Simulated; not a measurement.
Functionals compared on a constructed model of the (000-1) surface of wurtzite AlN, N-terminated, 2x2 O adatom at T4 (bottom of the slab: 3 H on 4 bottom sites), in the program (plane waves, PAW). The structure was relaxed with PBE; the other rows are single points on it. Cutoff 420 eV (500 eV for r2SCAN).

Set-up: 44 atoms, 13.6 Å thick at the start with caps and adatoms (thin: gaps and levels are the slab's own); mesh 4x4x1; 0.025 eV smearing; dipole correction on; 8 atoms held, the rest relaxed; symmetry of the start imposed; spin-polarised, ending with about 1.0 μB a cell, a value that depends on the mesh; orders that need a larger cell were not tried, no spin-orbit, no U. The slab shows no gap on its mesh. It is one candidate, not shown to be the stable structure of the face. These notes are the PBE run's. r2SCAN: The run ended with about 0.8 μB a cell, so its magnetic state differs somewhat from PBE's, and the shift in work function may partly come from that. The program's check for a lower electronic state was not made.

```json
[
 {"functional": "PBE", "work function of the top face (eV)": "6.22", "rough cost of the single point": "–"},
 {"functional": "r2SCAN", "work function of the top face (eV)": "…", "rough cost of the single point": "very roughly 8 core-minutes"}
]
```

Question: Fill in the missing entries.

Answer: 
- r2SCAN, work function of the top face (eV): 6.02

The program is a first-principles code.
